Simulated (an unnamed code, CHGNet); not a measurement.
**Segregation of Sb: Si (diamond structure), Σ9 (114) [1-10] symmetric tilt**

One Sb atom replaces one Si atom in a bicrystal of 63 atoms (one solute to 63 Å² of one boundary, a high coverage); atoms relaxed, cell held. The boundary is a generated model, only 3.87 Å deep along the tilt axis, so reconstructions that double this period are shut out, and the energies hold for this structure alone. Energies count from the site farthest from both boundaries, which lies only 5.2 Å away; negative means that the solute is drawn to the site. The cell is neutral, and spin is allowed where the electrons are odd. 

Levels: PBE (unnamed code, plane waves, PAW) and the machine-learned potential CHGNet 0.3.0. Scalar-relativistic, no spin-orbit coupling.

```
distance (Å)  PBE (eV)  CHGNet (eV)
------------  --------  -----------
0.01             -1.64        -0.67
0.26             -1.16        -0.79
0.98             -0.10        -0.12
1.94             -0.41        -0.34
5.16              0.00         0.00
```
